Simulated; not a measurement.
The complex Ag vacancy + Zn on the Ag site in fcc Ag (the Ag site; Ag 2.93 Å away) and its isolated parts, neutral cells.

These are PBE, PAW (plane waves to 420 eV) values and carry that method's errors. Cell and caveats: 32-site cell; 6×6×6 shifted k-points; finite-size errors of tenths of an eV; the relaxation kept the symmetry of the starting site.

```csv
defect,charge,"E_f, elements as references (eV)"
Ag vacancy,0,0.82
Zn on the Ag site,0,-0.07
Ag vacancy + Zn on the Ag site,0,0.71
```

Binding energy, the parts less the complex: 0.82 + -0.07 − (0.71) = 0.04 eV, within the error of this cell, so no clear binding.
